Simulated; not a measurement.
**A computed series for MgTe: pressure series**

The reference is MgTe in the wurtzite structure (space group P6_3mc, No. 186; a = 4.561 Å, c = 7.412 Å).

Cell and atoms are relaxed at each pressure.

Level of theory: PBEsol, no spin-orbit coupling.

```tsv
P (GPa)	V (Å³/atom)
-2.01	35.565
-1.01	34.392
0.88	32.614
2.10	31.686
4.50	30.177
9.00	28.053
```

Question: Fit a third-order Birch–Murnaghan equation of state.

Answer: Least squares on P(V) = (3B₀/2)[(V₀/V)^(7/3) − (V₀/V)^(5/3)]·[1 + (3/4)(B₀′ − 4)((V₀/V)^(2/3) − 1)] gives V₀ = 33.38 Å³/atom, B₀ = 36 GPa and B₀′ = 4.1.

Between the base and pressure 2.1 GPa the gap moves from 2.39 eV to 2.62 eV, a mean slope of 110 meV/GPa.

With Te present, leaving out spin-orbit coupling can change the band edges. Load acts through the strain it causes; cell and atoms are relaxed under it. No phonon test of stability was made. Tetrahedral semiconductors of this kind turn to denser phases somewhere between about 1 and 50 GPa; those were not computed, so compressed cells here can lie past the real transition.
